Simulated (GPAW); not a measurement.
GPAW run on Li (Im-3m, 1 atom in the cell): self-consistent single point.

Level of theory: PBEsol, GPAW PAW datasets PBEsol (made by gpaw-setup) (plane waves; GPAW).

The change in words: lattice scaled by 0.98; kpts: 13 13 13 → 15 15 15. Reference geometry:
```
CELL_PARAMETERS angstrom
     -1.75023     1.75023     1.75023
      1.75023    -1.75023     1.75023
      1.75023     1.75023    -1.75023
ATOMIC_POSITIONS crystal
  Li 0.00000 0.00000 0.00000
```

Reference input (self-consistent single point, DFT PBEsol, plane waves, GPAW PAW datasets PBEsol (made by gpaw-setup)): mode = pw; ecut = 550 eV; xc = PBEsol; kpts = 13 13 13; mesh shift (steps) = 0 0 0; occupations.name = methfessel-paxton; occupations.width = 0.1 eV; occupations.order = 0; nbands = -7; symmetry.symmorphic = false; symmetry.tolerance = 0.0005; maxiter = 100. This run's input differs from it in these lines:

```diff
@@ -5,5 +5,5 @@
 atoms = Atoms(['Li'],
-              cell=[[-1.750235, 1.750235, 1.750235],
-                    [1.750235, -1.750235, 1.750235],
-                    [1.750235, 1.750235, -1.750235]],
+              cell=[[-1.715230, 1.715230, 1.715230],
+                    [1.715230, -1.715230, 1.715230],
+                    [1.715230, 1.715230, -1.715230]],
               scaled_positions=[[0.000000, 0.000000, 0.000000]],
@@ -13,3 +13,3 @@
             xc='PBEsol',
-            kpts=(13, 13, 13),
+            kpts=(15, 15, 15),
             occupations={'name': 'methfessel-paxton', 'width': 0.1, 'order': 0},
```

The program printed (abridged):

```
     iter     time        total  log10-change:
                         energy   eigst   dens
iter:   1 --:--:--    -1.965853
iter:   2 --:--:--    -1.965563   -1.89  -1.21
iter:   3 --:--:--    -1.963024   -2.12  -1.22
iter:   4 --:--:--    -1.963618   -2.71  -1.78
iter:   5 --:--:--    -1.963621   -4.15  -2.97
iter:   6 --:--:--    -1.963590c  -5.72  -2.94
iter:   7 --:--:--    -1.963542c  -5.67  -2.66
iter:   8 --:--:--    -1.963456c  -5.76  -2.53
iter:   9 --:--:--    -1.963595c  -4.94  -2.38
iter:  10 --:--:--    -1.963603c  -5.84  -3.01
iter:  11 --:--:--    -1.963603c  -7.72c -4.74c
Converged after 11 iterations.

Dipole moment: (0.000000, 0.000000, -0.000000) |e|*Ang

Energy contributions relative to reference atoms: (reference = -201.035873)

Kinetic:         +2.127327
Potential:       -1.806551
External:        +0.000000
XC:              -2.283123
Entropy (-ST):   -0.002731
Local:           +0.000110
SIC:             +0.000000
--------------------------
Free energy:     -1.964968
Extrapolated:    -1.963603

Showing only first 2 kpts
 Kpt  Band  Eigenvalues  Occupancy
  0     0     -3.21817    2.00000
  0     1     15.08239    0.00000

  1     0     -3.13379    2.00000
  1     1     14.49217    0.00000

Fermi level: 0.39879

No gap
No difference between direct/indirect transitions
Energy (eV): -1.963603

Forces in eV/Ang:
  0 Li   -0.00000   -0.00000   -0.00000

Stress tensor:
    -0.000488    -0.000000     0.000000
    -0.000000    -0.000488    -0.000000
     0.000000    -0.000000    -0.000488
Stress (GPa, Voigt): [-0.0781 -0.0781 -0.0781 -0.      0.     -0.    ]
```

The run converged in 11 iterations. GPAW prints stress with tension positive. Against the reference run the free energy hardly moves (within 1 meV/atom) and the pressure goes from -0.71 to 0.08 GPa.

The starting cell has typed, rounded lattice constants, without a prior relaxation at this level. Its lattice was rescaled by up to half a per cent. For this run, on top of that: lattice scaled by 0.98.
